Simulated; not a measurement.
**Effect of tensor shear ε_yz = −1.43 % on Al**

Consider Al in the fcc (Cu type) structure (space group Fm-3m, No. 225; a = 4.0412 Å; relaxed with 0.1 eV smearing). Axes: x, y, z lie along the cube axes.

Perturbation: a pure shear with ε_yz = ε_zy = -0.0143; the atoms relax in the strained cell.

Level of theory: PBE, PAW, cutoff 420 eV, no SOC. Settings: 28×28×28 k-points, 0.1 eV Fermi–Dirac smearing.

The volume per atom remains 16.50 Å³ and the space group becomes Immm (No. 71) (base: Fm-3m (No. 225)). The shortest interatomic distance shrinks by 0.041 Å to 2.817 Å and the energy rises by 1.2 meV/atom. The band gap remains zero and the stress (xx, yy, zz, yz, xz, xy; compression positive) comes out as (0.1, 0.1, 0.1, 0.9, 0.0, 0.0) GPa.

No phonon test of stability was made.
